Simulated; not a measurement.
The structure below was relaxed with DFT with PBEsol, PAW potentials and a 420 eV plane-wave cutoff, no spin-orbit coupling.

Space group P6₃mc (No. 186); a = 3.619 Å, b = 3.619 Å, c = 7.622 Å, α = 90.00°, β = 90.00°, γ = 120.00°

| atom | site | symmetry | x | y | z |
|---|---|---|---|---|---|
| Ga | 2b | 3m. | 0.3333 | 0.6667 | 0.0176 |
| S | 2b | 3m. | 0.3333 | 0.6667 | 0.3572 |

### Question
Write out a cell with all atoms.

### Answer
```xyz
4
Lattice="3.6190 0.0000 0.0000 -1.8095 3.1342 0.0000 0.0000 0.0000 7.6222" Properties=species:S:1:pos:R:3 pbc="T T T"
Ga     0.0000     2.0894     0.1339
Ga     1.8095     1.0447     3.9450
S      0.0000     2.0894     2.7229
S      1.8095     1.0447     6.5341
```
This is the conventional cell.

No symmetry-breaking start was tried, so stability is untested. The final runs are not spin-polarised. The cell is ZnS, after this change: Zn → Ga; the result is a hypothetical phase, not in the database extracts checked. GaS changed shape or symmetry markedly on relaxing and may have left the parent's structure type.
